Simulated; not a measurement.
Structures of equal composition on the (111)B surface of zinc-blende InP (P plane on top): 2x2 P adatom at H3; 2x2 P adatom at T1; 2x2 P adatom at T4. The slabs share one bottom face, and each structure is named by its start. These are constructed structures in small cells; real faces may alloy, dewet or reconstruct in larger ones, and not all known structures of the face are among them. Slabs of about 14 Å with all that they carry, Fermi-Dirac smearing of 0.025 eV. Bottom of the slabs: H caps. Relaxed from the named starts with such symmetry as they have, on meshes of like density; energies extrapolated to zero smearing; no spin-orbit coupling, no U. Spin-polarised runs, if any, are marked in brackets, and their order is one that fits the cell; the others ran without spin. Where a second, spin-polarised start was run, the lower counts.

Host crystal: zinc-blende InP, with a band gap (PBE, scalar-relativistic without spin-orbit coupling).

Level of theory: r2SCAN, at the PBE geometry (plane waves to 500 eV, PAW).

Question: Put the candidates in order of energy per 1x1 cell, lowest first, for r2SCAN, at the PBE geometry.

Answer: 2x2 P adatom at H3 (0.000 eV (3 P–P bonds formed), gap 0.49 eV on the mesh), 2x2 P adatom at T4 (0.042 eV (3 P–P bonds formed), gap 0.68 eV on the mesh), 2x2 P adatom at T1 (0.310 eV, a narrow gap of 0.16 eV by band count)
